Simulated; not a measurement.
MoTe2 (P-3m1, No. 164, 12 atoms in the cell; start mp-1030319; a measured phase of this formula has another space group)

The numbers are results of r²SCAN (plane waves, PAW), not measurements.

Run with plane-wave cutoff 560 eV, 12×12×1 k mesh (along the axes of the cell as run), Fermi–Dirac smearing 0.01 eV, no spin polarisation, scalar-relativistic PAW data made under PBE.

Cell (relaxed at this level):

```cif
data_Mo4Te8
_chemical_formula_sum 'Te8 Mo4'
_space_group_name_H-M_alt 'P-3m1'
_space_group_IT_number 164
_space_group_name_Hall '-P 3 2"'
_cell_length_a 3.56313
_cell_length_b 3.56313
_cell_length_c 39.06689
_cell_angle_alpha 90.000
_cell_angle_beta 90.000
_cell_angle_gamma 120.000
loop_
_atom_site_label
_atom_site_type_symbol
_atom_site_symmetry_multiplicity
_atom_site_Wyckoff_symbol
_atom_site_fract_x
_atom_site_fract_y
_atom_site_fract_z
_atom_site_occupancy
Te1 Te 2 d 0.66667 0.33333 0.14008 1
Te2 Te 2 d 0.33333 0.66667 0.23690 1
Te3 Te 2 d 0.33333 0.66667 0.32849 1
Te4 Te 2 d 0.66667 0.33333 0.04846 1
Mo1 Mo 2 d 0.66667 0.33333 0.28273 1
Mo2 Mo 2 d 0.33333 0.66667 0.09427 1
```

For MoTe2 (P-3m1, No. 164, 12 atoms in the cell; start mp-1030319; a measured phase of this formula has another space group), the band gap is 1.07 eV and the Γ–Γ gap comes out as 3.09 eV.

Note: the cell is a slab of four MoTe2 layers with a wide vacuum between its repeats, so the gaps are those of a thin film, not of the bulk crystal. The level has no dispersion term, so the spacing of the layers can rest on weak binding.

Spin–orbit coupling is not included; with these elements it can move the gap by several tenths of an eV or more.

The computed numbers hold no vibrational or temperature effects.

Computing time: about 7 core-minutes (a rough figure).

A start named mp-… is a Materials Project structure, which need not be a measured phase.

The program is a first-principles code.
